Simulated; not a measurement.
This concerns the formation energy of the neutral 3 V_Si in Si (diamond, Fd-3m). Reaction: 213 Si (diamond) → cell A.

Cell A: a supercell of 216 sites of Si (diamond, Fd-3m) with three empty Si sites amid 4 Si; the closest two of these centres are 2.4 Å apart, the farthest 3.9 Å; spin state with PBE: run without spin, k-point mesh 1×1×1.
```
Si
1.0
   16.40997     0.00000     0.00000
    0.00000    16.40997     0.00000
    0.00000     0.00000    16.40997
Si
213
Cartesian
 -0.00547   0.00417   0.00525
  1.36342   1.37172   1.37605
 -0.00129   2.73946   2.75011
  1.38734   4.10515   4.12324
  2.73698   0.00199   2.74456
  4.11108   1.37608   4.11200
  2.72652   2.73499  -0.00473
  4.10080   4.10113   1.35521
 -0.00385   0.00611   5.47665
  1.37286   1.37531   6.84790
 -0.00557   2.74211   8.20812
  1.37333   4.10187   9.57211
  2.74366   0.00867   8.20753
  4.11837   1.38338   9.60351
  2.77104   2.73831   5.50903
  4.17507   4.11554   6.89728
 -0.01622   0.00706  10.94041
  1.35060   1.36376  12.31493
 -0.01876   2.73985  13.67143
  1.36498   4.10263  15.02947
  2.72827  -0.00672  13.67635
  4.09493   1.35994  15.04472
  2.72030   2.72801  10.95586
  4.12948   4.09283  12.27866
  0.00000   5.46999  -0.00182
  1.37834   6.82868   1.37418
  0.00129   8.20052   2.75011
  1.38154   9.56165   4.11655
  2.75536   5.46688   2.74764
  4.13556   6.81548   4.13323
  2.75788   8.19493  -0.00532
  4.11917   9.55580   1.37871
  0.00000   5.46999   5.47498
  1.37403   6.83375   6.83866
  0.00557   8.19787   8.20812
  1.39013   9.55525   9.56729
  2.74617   5.46821   8.20585
  4.17449   6.78979   9.54949
  2.76209   8.19082   5.48190
  4.16941   9.50556   6.86095
  0.00000   5.46999  10.93270
  1.38586   6.83069  12.28981
  0.01876   8.20013  13.67143
  1.38143   9.56397  15.04720
  2.74988   5.46622  13.65640
  4.13257   6.82812  15.00995
  2.77806   8.17345  10.92153
  4.12261   9.55236  12.29394
  0.00547  10.93581   0.00525
  1.37284  12.30213   1.37553
  0.00000  13.67497   2.74009
  1.36815  15.04313   4.11184
  2.74386  10.93112   2.74092
  4.11332  12.29343   4.11655
  2.73917  13.66951   0.00525
  4.10671  15.03839   1.37605
  0.00385  10.93387   5.47665
  1.38218  12.29280   6.84706
  0.00000  13.67497   8.20464
  1.37059  15.04556   9.58017
  2.77130  10.90367   8.19919
  4.11972  12.28484   9.56729
  2.74111  13.67112   5.47665
  4.11030  15.04783   6.84790
  0.01622  10.93292  10.94041
  1.37462  12.30036  12.31202
  0.00000  13.67497  13.67739
  1.36506  15.04003  15.05004
  2.74923  10.92574  13.67317
  4.11100  12.29354  15.04720
  2.74205  13.65876  10.94041
  4.09875  15.02558  12.31493
  5.46998  -0.00847  -0.00473
  6.83612   1.36580   1.35521
  5.46824   2.73324   2.71872
  6.82603   4.09103   4.09013
  8.20188   0.02037   2.74764
  9.55048   1.40056   4.13323
  8.20306   2.74516  -0.01226
  9.56617   4.10881   1.36453
  5.47331   0.03604   5.50903
  6.85054   1.44008   6.89728
  5.53791   2.80292   8.36671
  8.20320   0.01118   8.20585
  9.52478   1.43950   9.54949
  8.20621   2.80541   5.51074
  9.33760   4.33737   6.91955
  5.46300  -0.01469  10.95586
  6.82783   1.39449  12.27866
  5.45982   2.72483  13.67381
  6.83877   4.10377  15.01746
  8.20121   0.01489  13.65640
  9.56311   1.39757  15.00995
  8.03636   2.80148  10.80900
  9.50353   4.17144  12.14917
  5.48015   5.46806  -0.01226
  6.84380   6.83117   1.36453
  5.48651   8.18846   2.75387
  6.85949   9.53942   4.13323
  8.20498   5.46999   2.74078
  9.58394   6.84895   4.09013
  8.20691   8.19482  -0.01226
  9.57385   9.57417   1.35521
  5.54041   5.47122   5.51074
  7.07236   6.60261   6.91955
  5.60040   8.07457   8.16433
  6.88519   9.50048   9.54949
  8.20376   8.13457   5.51074
  9.55943   9.49990   6.89728
  5.53647   5.30136  10.80900
  6.90644   6.76853  12.14917
  5.51955   8.15542  13.58985
  6.84686   9.54240  15.00995
  8.20498   5.46999  13.62629
  9.57120   6.83620  15.01746
  8.37361   8.13850  10.80900
  9.58214   9.54549  12.27866
  5.48005  10.91710  -0.00532
  6.84629  12.29663   1.37418
  5.47446  13.67369   2.75011
  6.84014  15.06232   4.12324
  8.20809  10.91961   2.74764
  9.56983  12.28763   4.12324
  8.20498  13.67497  -0.00182
  9.56367  15.05332   1.37418
  5.48415  10.91288   5.48190
  6.84122  12.30094   6.83866
  5.47711  13.66941   8.20812
  6.83686  15.04830   9.57211
  8.20677  10.92880   8.20585
  9.57310  12.30165   9.57211
  8.20498  13.67497   5.47498
  9.56874  15.04900   6.83866
  5.50153  10.89691  10.92153
  6.84428  12.28912  12.28981
  5.47484  13.65621  13.67143
  6.83762  15.03995  15.02947
  8.20875  10.92509  13.65640
  9.57234  12.30999  15.02947
  8.20498  13.67497  10.93270
  9.56569  15.06083  12.28981
 10.92992   0.02288  -0.00532
 12.29080   1.38417   1.37871
 10.92346   2.75151   2.75387
 12.27441   4.12450   4.13323
 13.66611   0.00886   2.74092
 15.02843   1.37832   4.11655
 13.65209   2.74505  -0.00532
 15.03162   4.11130   1.37418
 10.92582   0.02710   5.48190
 12.24055   1.43442   6.86095
 10.80956   2.86541   8.16433
 12.23548   4.15019   9.54949
 13.63867   0.03630   8.19919
 15.01984   1.38473   9.56729
 13.64788   2.74915   5.48190
 15.03594   4.10623   6.83866
 10.90844   0.04307  10.92153
 12.28736   1.38762  12.29394
 10.89042   2.78456  13.58985
 12.27740   4.11186  15.00995
 13.66073   0.01424  13.67317
 15.02854   1.37601  15.04720
 13.63191   2.76653  10.92153
 15.02411   4.10929  12.28981
 10.92981   5.47192  -0.01226
 12.30917   6.83885   1.35521
 10.94173   8.20673   2.71872
 12.29889   9.56390   4.11200
 13.65461   5.47310   2.74764
 15.02262   6.83483   4.12324
 13.68345   8.20499  -0.00473
 15.04655   9.56826   1.37605
 10.86956   5.46876   5.51074
 12.23490   6.82443   6.89728
 10.87205   8.13706   8.36671
 12.29160   9.55660   9.60351
 13.66379   5.47177   8.20585
 15.03664   6.83811   9.57211
 13.63893   8.20167   5.50903
 15.03711   9.56467   6.84790
 10.87350   5.63862  10.80900
 12.28049   6.84715  12.27866
 10.95014   8.21515  13.67381
 12.31503   9.58004  15.04472
 13.66009   5.47376  13.65640
 15.04499   6.83735  15.02947
 13.68966   8.21197  10.95586
 15.05936   9.57622  12.31493
 10.93998  10.94845  -0.00473
 12.30326  12.31155   1.37605
 10.93551  13.67626   2.75011
 12.29665  15.05651   4.11655
 13.67299  10.93799   2.74456
 15.04181  12.30682   4.11184
 13.67080  13.68044   0.00525
 15.03713  15.04781   1.37553
 10.93666  10.90393   5.50903
 12.29967  12.30211   6.84790
 10.93286  13.68054   8.20812
 12.29025  15.06510   9.56729
 13.66631  10.93131   8.20753
 15.03938  12.30438   9.58017
 13.66886  13.67883   5.47665
 15.02779  15.05715   6.84706
 10.94696  10.95467  10.95586
 12.31121  12.32437  12.31493
 10.93512  13.69374  13.67143
 12.29896  15.05640  15.04720
 13.68169  10.94670  13.67635
 15.04491  12.30991  15.05004
 13.66791  13.69119  10.94041
 15.03535  15.04959  12.31202
```

Reference: Si (diamond, Fd-3m), 216 atoms in the cell, the relaxed perfect crystal repeated, atoms not moved again, k-point mesh 1×1×1 on the run's own vectors.

All numbers come from an electronic-structure code, plane waves with PAW, the program's default PAW set, cutoff 420 eV, 500 eV for r2SCAN. The structures are at rest with PBE, within the held lattices; other levels are single points on them. Neutral cells; Fermi-Dirac smearing of at most 0.05 eV in the solids, energies taken to zero width. The lattices are those relaxed with PBE, so at other levels the solids can be strained, which adds to the spread. Larger cells are relaxed from a start prepared with the learned potential CHGNet till forces fall under 0.03 eV/Å, which some starts already meet. A dispersion term (D3(BJ), or D4 for r2SCAN) was computed beside these levels and is taken off wherever the name lacks it. The PAW files were made for PBE and serve at the other functionals too. Space groups of crystals are read within 0.01 Å. Nuclei at rest; no vibrational terms. The structures are the rest points that the relaxations reached, not proven lowest. No correction for cell size. Mesh and cell size may move defect energies by 0.1 eV or more. Cell A has symmetry Cmm2 within 0.02 Å and got no random move, so less symmetric positions, which may lie lower, weren't tried.

Problem. What value does PBE give?

Solution. 6.80 eV, for 213 Si (diamond) → cell A.

Problem. List the value at the remaining levels and say how far they part.

Solution. 
```json
[
 {"Level": "r2SCAN", "value (eV)": "7.92", "less PBE": "1.12"}
]
```

The levels shown span 1.12 eV, from PBE (6.80) to r2SCAN (7.92).
